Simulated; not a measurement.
Checking a run of the unnamed code on Sb2Pt (Pa-3, 12 atoms in the cell). The aim is a self-consistent single point with DFT, PBE, plane waves, PAW files.

Input as run:

Unnamed-code input:
```yaml
crystal:
  lattice:
    - [6.49977000, 0.00000000, 0.00000000]
    - [0.00000000, 6.49977000, 0.00000000]
    - [0.00000000, 0.00000000, 6.49977000]
  atoms:
    - { symbol: Sb, position: [0.37525000, 0.12475000, 0.87525000] }
    - { symbol: Sb, position: [0.62475000, 0.87525000, 0.12475000] }
    - { symbol: Sb, position: [0.12475000, 0.87525000, 0.37525000] }
    - { symbol: Sb, position: [0.87525000, 0.12475000, 0.62475000] }
    - { symbol: Sb, position: [0.87525000, 0.37525000, 0.12475000] }
    - { symbol: Sb, position: [0.12475000, 0.62475000, 0.87525000] }
    - { symbol: Sb, position: [0.62475000, 0.62475000, 0.62475000] }
    - { symbol: Sb, position: [0.37525000, 0.37525000, 0.37525000] }
    - { symbol: Pt, position: [0.00000000, 0.50000000, 0.50000000] }
    - { symbol: Pt, position: [0.50000000, 0.50000000, 0.00000000] }
    - { symbol: Pt, position: [0.50000000, 0.00000000, 0.50000000] }
    - { symbol: Pt, position: [0.00000000, 0.00000000, 0.00000000] }
basis:
  ecutwfc: 9.2 Ry
kpoints:
  mp_grid: { grid: [5, 5, 5], shift: [0.5, 0.5, 0.5] }
hamiltonian:
  xc: pbe
  pseudopotentials: { paw: { folder: ./paw }, kind: paw }
scf:
  occupations: { method: cold, width: 0.0073 Ry }
output:
  forces: true
  eigenvalues: true
  stress: true
```

Log, with long lists cut:

```
WARN basis.ecutwfc = 125.17237673154479 eV is below the records' recommended cutoff, and the density's cutoff is lower with it unless basis.ecutrho_ratio is …
WARN dft: RAYON_NUM_THREADS=1 ignored (pool sized by the plan → 1); use --threads N
Pseudopotentials: kind: paw
Pseudopotential: Sb, paw, valence charge 15
Pseudopotential: Pt, paw, valence charge 18
Crystal: 12 atoms, lattice volume = 274.596 Å³
Basis set: ecut = 125.17237673154479 eV, 895 PW (Γ), exchange–correlation on 48×48×48 points (8 copies of the dense FFT grid, shifted against one another)
Bands: 116, of which v1, the nominal top of the filled ones, is band 96 counted from 1 (95 counted from 0)
Symmetry: 24 space group operations
Space group: Pa-3 (ITA 205), of the structure as read, at distance tolerance 6.5e-5 Å
k-points: 11 of 125
Initial density: superposition of atomic densities (chi_scale 0.1, normalization cell, long waves kept (reshape's long-wave potential 0.00 eV rms))
Initial wavefunctions: pseudopotential atomic-orbital guess
Eigensolver: davidson
Functional: x = pbe(κ = 0.804, μ = 0.2195149727645171), c = pbe(β = 0.06672455060314922)
SCF iter   1: F=—  HF=-101182.265710 eV  |F-HF|=—  |Δ(HF+E_count)|=         —  Δρ=4.60e-1  dr2=5.83e2  ethr=3.10e-3  ⟨swp⟩=5.7  Hψ=4490  notcnv=0  defer=4
all-band conjugate gradients solve this SCF's bands
preconditioner: auto → Kerker (q_TF=auto, 2.570 Å⁻¹)
SCF iter   2: F=—  HF=-100994.847746 eV  |F-HF|=—  |Δ(HF+E_count)|=    1.87e2  S|Δr|=    0.00e0  Δρ=2.94e-1  dr2=2.73e2  ethr=3.10e-3  ⟨swp⟩=3.0  Hψ=3078  notcnv=0  defer=162
   [... lines left out ...]
SCF iter   8: F=—  HF=-100879.123893 eV  |F-HF|=—  |Δ(HF+E_count)|=   2.90e-2  S|Δr|=    0.00e0  Δρ=2.72e-5  dr2=1.88e-6  ethr=4.89e-9  ⟨swp⟩=2.3  Hψ=2297  notcnv=0  defer=148
SCF iter   9: F=—  HF=-100879.123893 eV  |F-HF|=—  |Δ(HF+E_count)|=   2.70e-7  S|Δr|=    0.00e0  Δρ=7.20e-6  dr2=1.57e-7  ethr=9.80e-10  ⟨swp⟩=2.0  Hψ=1473  notcnv=0  defer=148
SCF iter  10: F=-100879.123893 eV  HF=-100879.123893 eV  |F-HF|=4.37e-11  |Δ(HF+E_count)|=   1.94e-8  S|Δr|=    0.00e0  Δρ=5.75e-7  dr2=9.24e-10  ethr=5.21e-11  ⟨swp⟩=10.3  Hψ=4682  notcnv=0
SCF 1 converged in 10 iterations: F = -100879.123893 eV  dr2 = 9.24e-10
Stability not checked (fill_not_monotonic)
Free energy (F): -100879.123893 eV
Internal energy: -100879.117597 eV  (E = F + TS)
E sigma→0 (E₀):  -100879.121794 eV
Entropy (-TS):   -0.006296 eV (-0.525 meV/atom)
Fermi energy:    15.088155 eV
--- Forces (eV/Å), atoms counted from 1 ---
  atom   1  Sb    -2.05113074     2.05113074    -2.05113074
  atom   2  Sb     2.05113074    -2.05113074     2.05113074
  atom   3  Sb     2.05113074    -2.05113074    -2.05113074
   [... lines left out ...]
  atom  12  Pt     0.00000000    -0.00000000    -0.00000000
--- Stress (GPa, compression-positive) ---
       13.492555      -0.000000       0.000000
       -0.000000      13.492555       0.000000
        0.000000       0.000000      13.492555
  P = ⅓ Tr σ = 13.4926 GPa (134.926 kbar)
  The stress holds the Pulay correction. Without it, at fixed plane waves, as pw.x and ABINIT print it: P = -1895.5031 GPa
```

**Question.** Is anything amiss in this input, and did it matter?

**Answer.** The run is not sound. The fault is a basis or grid far too coarse for these potentials. The error of an incomplete plane-wave basis or grid does not cancel at such settings. To fix it, restore the cutoff that the potentials need and check convergence. The run converged in 10 iterations without an error; against the sound input the free energy goes up by 91.8 eV/atom, the pressure goes from 2.80 to 13.49 GPa and the largest force goes from 0.074 to 3.553 eV/Å. At a fixed set of plane waves, without the program's Pulay estimate, the pressure is -1895.50 GPa against 2.77 GPa.

An input that runs soundly differs in these lines (not the only fix; some lines may just follow from the change or write a value another way):
```diff
-  ecutwfc: 9.2 Ry
+  ecutwfc: 30.9 Ry
```

With that input, the run converged in 8 iterations: free energy E − TS (on the zero of these files) -101980.9682 eV; Fermi level (on the code's own zero) 14.24 eV; pressure 2.80 GPa; largest force (vector length) 0.074 eV/Å (DFT, PBE, plane waves, PAW files).

On the sound input: the starting cell comes from a database of computed structures (which also holds hypothetical and non-ambient phases and stackings), without a prior relaxation at this level. Spin-orbit coupling is off. Spin polarisation is off. The unnamed code's pressure includes its estimate of the finite-basis (Pulay) stress.
